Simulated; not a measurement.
Adsorption energy and surface dipole of H2 on the 1x1 (001) (indexed on the two-atom tetragonal cell) surface of TiAl (cut with top plane Al), one in a 2x2 cell, started at the site 'top Al', worked from the runs' numbers; total energies count from the potentials' own zero.

Level of theory: PBE with D3(BJ) dispersion (plane waves to 420 eV, PAW).

Set-up: 22 atoms, 7.9 Å thick at the start under the adsorbate (thin: gaps and levels are the slab's own); mesh 5x5x1; 0.1 eV smearing; dipole correction on; 8 atoms held, the rest relaxed; held to the start's symmetry, so lower structures may exist; no spin, no spin-orbit, no U. At the end no host atom lies within bonding distance. In D3-corrected PBE it is, or lies within 0.03 eV of, the lowest of the starts that converged.

```csv
quantity,value
slab with the adsorbate,-26487.885 eV
"clean slab, same cell and mesh",-26456.100 eV
"reference, H2(g)",-31.747 eV
area of the cell,31.93 Å²
change of the step from the bottom to the top vacuum level,-0.094 eV
```

### Question
What is the adsorption energy against this reference?

### Answer
E(slab + adsorbate) − E(slab) − E(reference) = -0.04 eV, so in this state the adsorbate is more stable than in the reference, at a coverage of 3.13 a nm².
